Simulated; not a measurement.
Start of a relaxation of (GaAs)5/(InP)1 zinc blende (110) superlattice on Ge (the substrate's cell is 0.3 % off cubic on its mesh, so the two in-plane strains differ):

```
CELL_PARAMETERS angstrom
      4.07765     0.00000     0.00000
      0.00000     5.75065     0.00000
      0.00000     0.00000    12.32320
ATOMIC_POSITIONS crystal
  Ga 0.00000 0.00000 0.00000
  As 0.50000 0.25000 0.00000
  Ga 0.50000 0.50000 0.16496
  As 0.00000 0.75000 0.16496
  Ga 0.00000 0.00000 0.32992
  As 0.50000 0.25000 0.32992
  Ga 0.50000 0.50000 0.49487
  As 0.00000 0.75000 0.49487
  Ga 0.00000 0.00000 0.65983
  As 0.50000 0.25000 0.65983
  In 0.50000 0.50000 0.82992
  P  0.00000 0.75000 0.82992
```

These are PBE (plane waves to 420 eV, PAW) values and carry that method's errors. No spin–orbit coupling. Its k-point mesh 8×6×3, Fermi–Dirac width 0.01 eV.

Held fixed: cell quantities a, b, angles; free forces relaxed under 0.02 eV/Å.

Q: What does it relax into, and how much energy is released?

A: The energy falls by 0.251 eV, and the end has space group Pmm2, which the start had and the run cannot lower.

```
CELL_PARAMETERS angstrom
      4.07765     0.00000     0.00000
      0.00000     5.75065     0.00000
      0.00000     0.00000    12.27701
ATOMIC_POSITIONS crystal
  Ga 0.00000 0.99793 0.99706
  As 0.50000 0.24335 0.00368
  Ga 0.50000 0.49579 0.16621
  As 0.00000 0.74467 0.16311
  Ga 0.00000 0.99524 0.32992
  As 0.50000 0.24436 0.32992
  Ga 0.50000 0.49579 0.49362
  As 0.00000 0.74467 0.49672
  Ga 0.00000 0.99793 0.66277
  As 0.50000 0.24335 0.65615
  In 0.50000 0.51521 0.82992
  P  0.00000 0.78172 0.82992
```
